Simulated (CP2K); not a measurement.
# Input and output of a self-consistent single point for HfTeSe (P3m1, 3 atoms in the cell) (CP2K)

Method: PBEsol, GPW, DZVP-MOLOPT-SR-GTH basis, GTH-PBE potentials (GTH_POTENTIALS) (CP2K).

Input as run:

```
&GLOBAL
  PROJECT hftese
  RUN_TYPE ENERGY_FORCE
  PRINT_LEVEL LOW
&END GLOBAL
&FORCE_EVAL
  METHOD Quickstep
  STRESS_TENSOR ANALYTICAL
  &DFT
    BASIS_SET_FILE_NAME BASIS_MOLOPT
    POTENTIAL_FILE_NAME GTH_POTENTIALS
    &QS
      METHOD GPW
      EPS_DEFAULT 1E-10
    &END QS
    &MGRID
      CUTOFF 500
      REL_CUTOFF 60
      NGRIDS 5
    &END MGRID
    &SCF
      SCF_GUESS ATOMIC
      EPS_SCF 1E-6
      MAX_SCF 100
      ADDED_MOS 5
      &DIAGONALIZATION
        ALGORITHM STANDARD
      &END DIAGONALIZATION
      &MIXING
        METHOD BROYDEN_MIXING
        ALPHA 0.3
        NBUFFER 10
        BETA 1.5
      &END MIXING
      &SMEAR ON
        METHOD FERMI_DIRAC
        ELECTRONIC_TEMPERATURE [K] 1160.45
      &END SMEAR
    &END SCF
    &KPOINTS
      SCHEME MONKHORST-PACK 5 5 3
    &END KPOINTS
    &XC
      &XC_FUNCTIONAL
        &PBE
          PARAMETRIZATION PBESOL
        &END PBE
      &END XC_FUNCTIONAL
    &END XC
    &PRINT
      &MO
        EIGENVALUES T
        OCCUPATION_NUMBERS T
        NDIGITS 8
        FILENAME mo
        &EACH
          QS_SCF 0
        &END EACH
        ADD_LAST NUMERIC
      &END MO
      &MULLIKEN OFF
      &END MULLIKEN
    &END PRINT
  &END DFT
  &SUBSYS
    &CELL
      A 3.86459000 0.00000000 0.00000000
      B -1.93229500 3.34683300 0.00000000
      C 0.00000000 0.00000000 6.73573200
      PERIODIC XYZ
    &END CELL
    &COORD
      SCALED
      Hf       0.00000000     0.00000000     0.98919300
      Te       0.66666700     0.33333300     0.25072000
      Se       0.33333300     0.66666700     0.76752000
    &END COORD
    &KIND Hf
      BASIS_SET DZVP-MOLOPT-SR-GTH-q12
      POTENTIAL GTH-PBE-q12
    &END KIND
    &KIND Te
      BASIS_SET DZVP-MOLOPT-SR-GTH-q6
      POTENTIAL GTH-PBE-q6
    &END KIND
    &KIND Se
      BASIS_SET DZVP-MOLOPT-SR-GTH-q6
      POTENTIAL GTH-PBE-q6
    &END KIND
  &END SUBSYS
  &PRINT
    &FORCES ON
    &END FORCES
    &STRESS_TENSOR ON
    &END STRESS_TENSOR
  &END PRINT
&END FORCE_EVAL
```

The program printed (abridged):

```
 GLOBAL| Method name                                                        CP2K
 GLOBAL| Project name                                                     hftese
 GLOBAL| Run type                                                   ENERGY_FORCE

 TOTAL NUMBERS AND MAXIMUM NUMBERS

  Total number of            - Atomic kinds:                                   3
                             - Atoms:                                          3
                             - Shell sets:                                     3
                             - Shells:                                        18
                             - Primitive Cartesian functions:                 15
                             - Cartesian basis functions:                     59
                             - Spherical basis functions:                     52

  Maximum angular momentum of- Orbital basis functions:                        3
                             - Local part of the GTH pseudopotential:          2
                             - Non-local part of the GTH pseudopotential:      4

 SCF PARAMETERS         Density guess:                                    ATOMIC
                        max_scf:                                             100
                        max_diis:                                              4
                        eps_scf:                                        1.00E-06
                        eps_diis:                                       1.00E-01
                        eps_eigval:                                     1.00E-05
                        level_shift [a.u.]:                             0.000000
                        added MOs                                         5    0
                        Mixing method:                            BROYDEN_MIXING
                                                charge density mixing in g-space
                        Smear method:                                FERMI_DIRAC
                        Electronic temperature [K]:                       1160.5
                        Electronic temperature [a.u.]:                  3.67E-03
                        Accuracy threshold:                             1.00E-10
                        No outer SCF

 Extrapolation method: initial_guess

 Number of electrons:                                                         24
 Number of occupied orbitals:                                                 12
 Number of molecular orbitals:                                                17

 Number of orbital functions:                                                 52
 Number of independent orbital functions:                                     52

 SCF WAVEFUNCTION OPTIMIZATION

  Step     Update method      Time    Convergence         Total energy    Change
     1 NoMix/Diag. 0.30E+00      -     1.61671243       -67.0145866419 -6.70E+01
     2 Broy./Diag. 0.30E+00      -     0.05030437       -67.4614509851 -4.47E-01
     3 Broy./Diag. 0.30E+00      -     0.22337318       -67.1476233747  3.14E-01
     4 Broy./Diag. 0.30E+00      -     0.08259463       -66.9298138823  2.18E-01
     5 Broy./Diag. 0.30E+00      -     0.04691012       -66.9483008705 -1.85E-02
     6 Broy./Diag. 0.30E+00      -     0.01215928       -66.8689361864  7.94E-02
     7 Broy./Diag. 0.30E+00      -     0.00209447       -66.8626037867  6.33E-03
   [... 6 lines left out ...]
    14 Broy./Diag. 0.30E+00      -     0.00004090       -66.8345590776 -1.86E-04
    15 Broy./Diag. 0.30E+00      -     0.00001653       -66.8344936039  6.55E-05
    16 Broy./Diag. 0.30E+00      -     0.00000312       -66.8344634442  3.02E-05
    17 Broy./Diag. 0.30E+00      -     0.00000520       -66.8344700832 -6.64E-06
    18 Broy./Diag. 0.30E+00      -     0.00000033       -66.8344704552 -3.72E-07

  *** SCF run converged in    18 steps ***

  Electronic density on regular grids:        -23.9999999997        0.0000000003
  Core density on regular grids:               23.9999999958       -0.0000000042
  Total charge density on r-space grids:       -0.0000000040
  Total charge density g-space grids:          -0.0000000040

  Overlap energy of the core charge distribution:               0.00000000177702
  Self energy of the core charge distribution:               -110.11282124206812
  Core Hamiltonian energy:                                     23.46696075114378
  Hartree energy:                                              29.66469144475951
  Exchange-correlation energy:                                 -9.85214696869823
  Electronic entropic energy:                                  -0.00115444125672
  Fermi energy:                                                 0.19615910823747

  Total energy:                                               -66.83447045523354
  Total energy (extrapolated to T->0):                        -66.83389323460518

 ENERGY| Total FORCE_EVAL ( QS ) energy [hartree]            -66.834472367238973

 FORCES| Atomic forces [hartree/bohr]
 FORCES|   Atom     x               y               z               |f|
 FORCES|      1 -2.71858523E-09  4.04515857E-10 -1.72020717E-02   1.72020717E-02
 FORCES|      2 -2.17842275E-07  1.24583530E-07  1.62613276E-02   1.62613276E-02
 FORCES|      3  2.17555842E-07 -1.23253504E-07  3.13615948E-04   3.13616048E-04
 FORCES| Sum    -3.00501809E-09  1.73454151E-09 -6.27128087E-04
 FORCES| Total atomic force                                       6.27128087E-04

 STRESS| Analytical stress tensor [bar]
 STRESS|                        x                   y                   z
 STRESS|      x       -4.82880476970E+03  -2.68197272693E-01  -6.57041128748E-01
 STRESS|      y       -2.68197272693E-01  -4.82909128128E+03   3.77333610312E-01
 STRESS|      z       -6.57041128748E-01   3.77333610312E-01   1.48066764752E+04
 STRESS| 1/3 Trace                                             1.71626014142E+03
```

The run converged in 18 iterations.

The starting cell comes from a database of computed structures (which also holds hypothetical and non-ambient phases and stackings), without a prior relaxation at this level. Its lattice was rescaled by up to half a per cent. One atom was moved a little off its site on purpose. Values carry the incompleteness of an atom-centred basis. The potentials were made for another functional than the one used.

Cost on one core of a shared machine: roughly 40 s.
